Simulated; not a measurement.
A calculation on cubic perovskite PbTiO3 (cubic high-temperature phase) returned lattice constant a 3.919 Å, bulk modulus 190 GPa, band gap 1.53 eV.

For reference: lattice constant a 3.93 Å (measured, 0 K, cubic phase extrapolated to 0 K; as tabulated in Bilc et al. (2008), arXiv:0805.0753).

Problem. Which level of theory produced these numbers?
(A) HSE06
(B) PBEsol+SOC
(C) LDA
(D) r²SCAN

Solution. B, PBEsol+SOC

The others give: HSE06 3.923 Å, 197 GPa, 2.72 eV; r²SCAN 3.935 Å, 193 GPa, 1.92 eV; LDA 3.884 Å, 206 GPa, 1.51 eV.

Unless a cell is named, each level is at its own relaxed cell (HSE06 12.07, LDA 11.72, PBEsol+SOC 12.04, r²SCAN 12.19 Å³/atom).

Spin–orbit coupling is included only where a level's name says +SOC; with heavier elements it mostly lowers gaps and can invert bands. Density-functional gaps are differences of (generalised) Kohn–Sham levels.

Caveats: the relaxation could not lower the start's symmetry, so the cell can be a saddle point above a distorted one (HSE06, r²SCAN, LDA, PBEsol+SOC). The program's density-functional and Hartree–Fock values are scalar-relativistic unless marked +SOC, with PAW data made under PBE.
